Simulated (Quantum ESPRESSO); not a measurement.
Worked example: self-consistent single point of MgH2 (Cmm2, 6 atoms in the cell) in Quantum ESPRESSO.

Level of theory: PBE, GBRV 1.5 ultrasoft (PBE) pseudopotentials (plane waves; Quantum ESPRESSO 7.5).

The change in words: lattice scaled by 0.98; K_POINTS: automatic 3 3 5 0 0 0 → automatic 10 10 14 0 0 0. Reference geometry:
```
MgH2
1.0
    4.53356     0.00000     0.00000
    0.00000     4.53356     0.00000
    0.00000     0.00000     3.02906
Mg H
2 4
Direct
  0.00000   0.00000   0.01651
  0.50000   0.50000   0.50000
  0.30400   0.30400   0.00000
  0.80400   0.19600   0.50000
  0.19600   0.80400   0.50000
  0.69600   0.69600   0.00000
```

Reference input (self-consistent single point, DFT, PBE, plane waves, GBRV 1.5 ultrasoft (PBE) pseudopotentials): ecutwfc = 40 Ry; ecutrho = 200 Ry; occupations = smearing; smearing = fermi-dirac; degauss = 0.000734986 Ry; potentials = {Mg: mg_pbe_v1.4.uspp.F.UPF, H: h_pbe_v1.4.uspp.F.UPF}; K_POINTS = automatic 3 3 5 0 0 0; conv_thr = 1e-10 Ry. This run's input differs from it in these lines:

```diff
@@ -26,5 +26,5 @@
 CELL_PARAMETERS bohr
-   8.5671867696     0.0000000000     0.0000000000
-   0.0000000000     8.5671867696     0.0000000000
-   0.0000000000     0.0000000000     5.7240938151
+   8.3958434121     0.0000000000     0.0000000000
+   0.0000000000     8.3958434121     0.0000000000
+   0.0000000000     0.0000000000     5.6096123167
 ATOMIC_POSITIONS crystal
@@ -37,3 +37,3 @@
 K_POINTS automatic
-3 3 5  0 0 0
+10 10 14  0 0 0
```

The program printed (abridged):

```
     Self-consistent Calculation

     iteration #  1     ecut=    40.00 Ry     beta= 0.70

---- Real-time Memory Report at c_bands before calling an iterative solver
           158 MiB given to the printing process from OS
           125 MiB allocation reported by mallinfo(arena+hblkhd)
------------------

     total energy              =    -255.29715071 Ry
     estimated scf accuracy    <       0.54972852 Ry

     iteration #  2     ecut=    40.00 Ry     beta= 0.70

---- Real-time Memory Report at c_bands before calling an iterative solver
           222 MiB given to the printing process from OS
   [... lines left out ...]

---- Real-time Memory Report at c_bands before calling an iterative solver
           222 MiB given to the printing process from OS
           135 MiB allocation reported by mallinfo(arena+hblkhd)
------------------

     total energy              =    -255.39150021 Ry
     estimated scf accuracy    <          3.2E-10 Ry

     iteration #  8     ecut=    40.00 Ry     beta= 0.70

---- Real-time Memory Report at c_bands before calling an iterative solver
           223 MiB given to the printing process from OS
           135 MiB allocation reported by mallinfo(arena+hblkhd)
------------------
     End of self-consistent calculation

     the Fermi energy is     2.8726 ev

!    total energy              =    -255.39150021 Ry
     estimated scf accuracy    <          3.2E-11 Ry
     smearing contrib. (-TS)   =       0.00000000 Ry
     internal energy E=F+TS    =    -255.39150021 Ry

     convergence has been achieved in   8 iterations

     Forces acting on atoms (cartesian axes, Ry/au):

     atom    1 type  1   force =     0.00000000    0.00000000   -0.01109541
     atom    2 type  1   force =     0.00000000    0.00000000    0.00023005
     atom    3 type  2   force =    -0.00003788   -0.00003788    0.00026220
     atom    4 type  2   force =    -0.00035378    0.00035378    0.00517048
     atom    5 type  2   force =     0.00035378   -0.00035378    0.00517048
     atom    6 type  2   force =     0.00003788    0.00003788    0.00026220

     Total force =     0.013314     Total SCF correction =     0.000002

          total   stress  (Ry/bohr**3)                   (kbar)     P=       26.71
   0.00016383  -0.00000308   0.00000000           24.10       -0.45        0.00
  -0.00000308   0.00016383   0.00000000           -0.45       24.10        0.00
   0.00000000   0.00000000   0.00021712            0.00        0.00       31.94

   JOB DONE.
```

The run converged in 8 iterations. Against the reference run the free energy rises by 2.5 meV/atom, the pressure goes from -0.59 to 2.67 GPa, the largest force goes from 0.237 to 0.285 eV/Å and the gap on the mesh goes from 4.171 to 3.800 eV.

The starting cell has typed, rounded lattice constants, without a prior relaxation at this level. Its lattice was rescaled by up to half a per cent. One atom was moved a little off its site on purpose. For this run, on top of that: lattice scaled by 0.98.

Cost on one core of a shared machine: roughly 60 s.
